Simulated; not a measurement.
The spacing of layers in a series of structures.

Cell A: a slab of Ru (hcp, P6₃/mmc) cut along (0001), 8 atoms, hexagonal cell of 2.72 Å (6.4 Å²), symmetry P-3m1, 14.9 Å thick under 16 Å of vacuum, in-plane vectors held at the crystal's; planes from bottom to top: Ru × 8; all atoms within 0.5 Å of the crystal's sites, so no reconstruction; spin state with PBE: run without spin, k-point mesh 20×20×1.
```xyz
8
Lattice="2.7218 0.0000 0.0000 1.3609 2.3571 0.0000 0.0000 0.0000 31.0877" Properties=species:S:1:pos:R:3 pbc="T T T"
Ru     2.7218     1.5714     8.0998
Ru     0.0000     0.0000    10.1638
Ru     2.7218     1.5714    12.3187
Ru     0.0000     0.0000    14.4717
Ru     2.7218     1.5714    16.6160
Ru     0.0000     0.0000    18.7690
Ru     2.7218     1.5714    20.9239
Ru     0.0000     0.0000    22.9879
```

Cell B: a slab of Ru (hcp, P6₃/mmc) cut along (0001), 12 atoms, hexagonal cell of 2.72 Å (6.4 Å²), symmetry P-3m1, 23.5 Å thick under 16 Å of vacuum, in-plane vectors held at the crystal's; planes from bottom to top: Ru × 12; all atoms within 0.5 Å of the crystal's sites, so no reconstruction; spin state with PBE: run without spin, k-point mesh 20×20×1.
```
Ru
1.0
    2.72180     0.00000     0.00000
    1.36090     2.35714     0.00000
    0.00000     0.00000    39.70923
Ru
12
Cartesian
  2.72180   1.57143   8.11854
  0.00000   0.00000  10.18169
  2.72180   1.57143  12.33337
  0.00000   0.00000  14.49038
  2.72180   1.57143  16.63528
  0.00000   0.00000  18.77839
  2.72180   1.57143  20.93085
  0.00000   0.00000  23.07395
  2.72180   1.57143  25.21886
  0.00000   0.00000  27.37586
  2.72180   1.57143  29.52755
  0.00000   0.00000  31.59070
```

Computed with an electronic-structure code (plane waves, PAW), its PAW set soft_1. Each column's cells are at rest at that level; cells on a host keep its relaxed lattice. No structure search was made; lower ones may exist. The meshes named are those of the closing points. For stacks the gap between the facing planes of neighbouring layers, for slabs the distance of the two top planes (atoms within 0.45 Å in height make one plane), for layered crystals the repeat.

Values (Å):

```
cell                            PBE
----  -----------------------------
A     2.06 (like pair inside: 2.14)
B     2.06 (like pair inside: 2.15)
```

With PBE the value differs by no more than 0 Å between the cells.

The program is a quantum-chemistry and plane-wave code.
